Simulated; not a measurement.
How far a parabola holds: energy against volume of cubic perovskite CsCdF3

We consider cubic perovskite CsCdF3, described by r²SCAN (PAW). Run with plane-wave cutoff 560 eV, 8×8×8 k mesh, Fermi–Dirac smearing 0.01 eV, scalar-relativistic PAW data made under PBE. The cell has no free parameter but its volume, all volumes share cutoff and mesh, and the runs aren't spin-polarised. Energies are free energies at the run's smearing, counted from the lowest row; static lattice.

```
V (Å³/atom)  E (meV/atom)
-----------  ------------
16.863                  ?
17.222               6.31
17.581               1.51
17.940               0.00
18.299               1.40
18.657               5.42
```

The 5 complete rows are fitted with a parabola, E against V. With u = V - 17.9, the rows have u = -0.6780, -0.3190, 0.0400, 0.3990, 0.7570. Least squares gives E = 0.030 - 1.4302·u + 11.4072·u². Residuals (row less fit): 0.067, -0.137, 0.009, 0.125, -0.064; standard error 0.147 (degrees of freedom: 2). The fitted curve has its minimum at V = 18.0, where E = -0.01. Its curvature is d²E/dV² = 2 × 11.4072 meV/Å⁶, so B = V0·d²E/dV² × 0.1602 = 65.7 GPa.

Question: Predict the withheld E at V = 16.863 from the fit, and compare with the calculation.

Answer: u = -1.0370, so E = 0.030 - 1.4302 × (-1.0370) + 11.4072 × (-1.0370)² = 13.780 meV/atom. The calculation gives 14.82 meV/atom, 1.040 meV/atom above the prediction (7.0 % of the range of E in the table). The row lies outside the fitted rows, so this is an extrapolation. From the scatter of the fitted rows alone, a prediction at this place has a standard error of 0.347 meV/atom, so the miss is 3.0 times that.

The residuals are curvature that a parabola lacks, not noise. A solid that stiffens under compression and softens on expansion lies above the parabola at the compressed end and under it at the expanded end, as this row does. A third-order Birch-Murnaghan fit to the whole scan has B0 = 65.2 GPa. Only scans are tabulated whose curvature falls smoothly with volume, and where the parabola meets the shown rows within 5 % of their range and misses the end by 0.1 meV or more.

Note: the relaxation could not lower the start's symmetry, so the cell can be a saddle point above a distorted one.

Spin–orbit coupling is not included.
